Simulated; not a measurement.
**MgTe: response to strain**

The parent structure is MgTe in the zinc blende structure (space group F-43m, No. 216; a = 6.509 Å). Axes: x, y, z lie along the cube axes.

Strains are applied to the cell and any free atomic positions relax.

Calculations: Kohn–Sham DFT with the PBE functional, run with PAW and 420 eV plane waves, without spin-orbit coupling.

Notes on the quantities. pressure: mean of the normal stresses, compression positive; energy relative to the base: free energy F.

```csv
case,band gap,pressure,volume per atom,energy relative to the base
base,2.33 eV,-0.01 GPa,34.48 Å³,0 meV/atom
uniaxial strain ε_zz = −2.50 %,2.39 eV,0.89 GPa,33.61 Å³,+3.0 meV/atom
uniaxial strain ε_zz = −2.00 %,2.38 eV,0.70 GPa,33.79 Å³,+1.9 meV/atom
uniaxial strain ε_zz = −1.50 %,?,?,33.96 Å³,+1.1 meV/atom
uniaxial strain ε_zz = −1.00 %,2.35 eV,0.34 GPa,34.13 Å³,+0.5 meV/atom
uniaxial strain ε_zz = +0.50 %,2.30 eV,-0.18 GPa,34.65 Å³,+0.1 meV/atom
uniaxial strain ε_zz = +1.00 %,2.28 eV,-0.34 GPa,34.82 Å³,+0.5 meV/atom
uniaxial strain ε_zz = +1.50 %,2.25 eV,-0.50 GPa,34.99 Å³,+1.1 meV/atom
uniaxial strain ε_zz = +2.00 %,2.22 eV,-0.66 GPa,35.17 Å³,+1.9 meV/atom
uniaxial strain ε_zz = +2.50 %,2.20 eV,-0.81 GPa,35.34 Å³,+3.0 meV/atom
```

Q: Some entries are withheld; estimate them.

A: 
- uniaxial strain ε_zz = −1.50 %, band gap: 2.37 eV
- uniaxial strain ε_zz = −1.50 %, pressure: 0.52 GPa

Spin-orbit coupling, missing from the scalar runs, can matter with Te. Whether these cells are dynamically stable was not tested.
